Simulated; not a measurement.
The parent structure is WSi2 (space group I4/mmm, No. 139; relaxed with 0.1 eV smearing).

```yaml
crystal:
  lattice:
    - [-1.61459, 1.61459, 3.93512]
    - [1.61459, -1.61459, 3.93512]
    - [1.61459, 1.61459, -3.93512]
  atoms:
    - { symbol: W, position: [0.00000, 0.00000, 0.00000] }
    - { symbol: Si, position: [0.33452, 0.33452, 0.00000] }
    - { symbol: Si, position: [0.66548, 0.66548, 0.00000] }
```

Cartesian axes are those of the cell as printed.

All numbers come from DFT with PBE, PAW potentials and a 420 eV plane-wave cutoff, no SOC, earlier PAW set.

For the base:

The band gap comes out as zero. The shortest interatomic distance comes out as 2.605 Å.

The change: tensor shear ε_yz = −0.18 % (engineering shear γ = -0.0036), atoms relaxed at fixed cell.

Problem. What happens to the stress, band gap, energy relative to the base and shortest interatomic distance?

Solution. The stress (xx, yy, zz, yz, xz, xy; compression positive) amounts to (0.0, 0.0, 0.0, 0.7, 0.0, 0.0) GPa; the band gap remains zero; the energy is nearly the same; the shortest interatomic distance remains 2.605 Å.

The cells carry an imposed strain or load. Stability against distortions was not tested. The final runs are not spin-polarised.
